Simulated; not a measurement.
Structures of equal composition on the (111) surface of fcc Pd: a pseudomorphic layer of Rh in the host's stacking; a pseudomorphic layer of Rh in the other hollow. The slabs share one bottom face, and each structure is named by its start. These are constructed structures in small cells; real faces may alloy, dewet or reconstruct in larger ones, and not all known structures of the face are among them. Slabs of six Pd layers under one layer of Rh, Fermi-Dirac smearing of 0.1 eV. Bottom of the slabs: a bare face, its two planes held. Relaxed from the named starts with such symmetry as they have, on meshes of like density; energies extrapolated to zero smearing; no spin-orbit coupling, no U. Spin-polarised runs, if any, are marked in brackets, and their order is one that fits the cell; the others ran without spin.

The numbers are results of PBE (plane waves to 420 eV, PAW), not measurements.

Q: Put the candidates in order of energy per 1x1 cell, lowest first, for PBE.

A: a pseudomorphic layer of Rh in the host's stacking (0.000 eV), a pseudomorphic layer of Rh in the other hollow (0.050 eV)
